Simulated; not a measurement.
Unnamed-code run on LaB6 (P4mm, 7 atoms in the cell): self-consistent single point.

Level of theory: PBE, norm-conserving files (source: dft) (plane waves; the unnamed code).

```xyz
7
Lattice="4.1475 0.0000 0.0000 0.0000 4.1475 0.0000 0.0000 0.0000 4.1475" Properties=species:S:1:pos:R:3 pbc="T T T"
La     0.0000     0.0000     0.0500
B      3.3222     2.0738     2.0738
B      2.0738     0.8254     2.0738
B      2.0738     3.3222     2.0738
B      0.8254     2.0738     2.0738
B      2.0738     2.0738     3.3222
B      2.0738     2.0738     0.8254
```

Reference input (self-consistent single point, DFT, PBE, plane waves, PAW files): basis.ecutwfc = 420 eV; kpoints.mp_grid.grid = 8 8 8; hamiltonian.xc = pbe; hamiltonian.pseudopotentials = {kind: paw} (the program's default PAW files); scf.occupations.method = fermi_dirac; scf.occupations.width = 0.1 eV. This run's input differs from it in these lines:

Unnamed-code input:
```diff
@@ -14,3 +14,3 @@
 basis:
-  ecutwfc: 420.0 eV
+  ecutwfc: 2245.0 eV
 kpoints:
@@ -21,4 +21,4 @@
   pseudopotentials:
-    paw: { folder: ./paw }
-    kind: paw
+    kind: nc
+    source: dft
 scf:
```

The program printed (abridged):

```
SCF iter   1: F=—  HF=-1447.162015 eV  |F-HF|=—  |Δ(HF+E_count)|=         —  Δρ=7.13e-2  dr2=6.84e0  ethr=3.10e-3  ⟨swp⟩=21.2  Hψ=20466  notcnv=0
all-band conjugate gradients solve this SCF's bands
preconditioner: auto → Kerker (q_TF=auto, 2.348 Å⁻¹)
SCF iter   2: F=—  HF=-1445.731629 eV  |F-HF|=—  |Δ(HF+E_count)|=    1.43e0  Δρ=4.12e-2  dr2=2.48e0  ethr=3.10e-3  ⟨swp⟩=3.0  Hψ=3664  notcnv=0
   [... lines left out ...]
SCF iter   5: F=—  HF=-1444.952705 eV  |F-HF|=—  |Δ(HF+E_count)|=   1.09e-3  Δρ=5.73e-4  dr2=2.97e-4  ethr=1.99e-5  ⟨swp⟩=2.9  Hψ=2798  notcnv=0
SCF iter   6: F=—  HF=-1444.952765 eV  |F-HF|=—  |Δ(HF+E_count)|=   5.95e-5  Δρ=9.41e-5  dr2=4.46e-6  ethr=1.02e-6  ⟨swp⟩=2.8  Hψ=2913  notcnv=0
SCF iter   7: F=—  HF=-1444.952829 eV  |F-HF|=—  |Δ(HF+E_count)|=   6.42e-5  Δρ=2.28e-5  dr2=9.97e-7  ethr=1.54e-8  ⟨swp⟩=2.5  Hψ=2899  notcnv=0
SCF iter   8: F=-1444.952829 eV  HF=-1444.952829 eV  |F-HF|=3.60e-8  |Δ(HF+E_count)|=   2.17e-7  Δρ=4.58e-6  dr2=4.41e-8  ethr=3.45e-10  ⟨swp⟩=9.4  Hψ=11284  notcnv=0
SCF 1 converged in 8 iterations: F = -1444.952829 eV  dr2 = 4.41e-8
Free energy (F): -1444.952829 eV
Internal energy: -1444.926588 eV  (E = F + TS)
E sigma→0 (E₀):  -1444.939708 eV
Entropy (-TS):   -0.026241 eV (-3.749 meV/atom)
Fermi energy:    12.217649 eV
--- Forces (eV/Å), atoms counted from 1 ---
  atom   1  La     0.00000000     0.00000000    -0.27829395
  atom   2  B     -0.23405145     0.00000000     0.06283215
  atom   3  B      0.00000000     0.23405145     0.06283215
  atom   4  B      0.00000000    -0.23405145     0.06283215
  atom   5  B      0.23405145     0.00000000     0.06283215
  atom   6  B      0.00000000     0.00000000    -0.21313022
  atom   7  B     -0.00000000     0.00000000     0.24007812
--- Stress (GPa, compression-positive) ---
        0.787696       0.000000       0.000000
        0.000000       0.787696       0.000000
        0.000000       0.000000       0.842568
  P = ⅓ Tr σ = 0.8060 GPa (8.060 kbar)
  The stress holds the Pulay correction. Without it, at fixed plane waves, as pw.x and ABINIT print it: P = 0.8034 GPa
```

The run converged in 8 iterations. Against the reference run the pressure moves little (0.84 to 0.81 GPa) and the largest force, on La, stays at 0.278 eV/Å. The forces on boron do change: along x on atom 2, from 0.201 to 0.234 eV/Å in size.

The starting cell has typed, rounded lattice constants, without a prior relaxation at this level. Its lattice was rescaled by up to half a per cent. One atom was moved a little off its site on purpose. The unnamed code's pressure includes its estimate of the finite-basis (Pulay) stress.

Cost on one core of a shared machine: roughly 90 s.
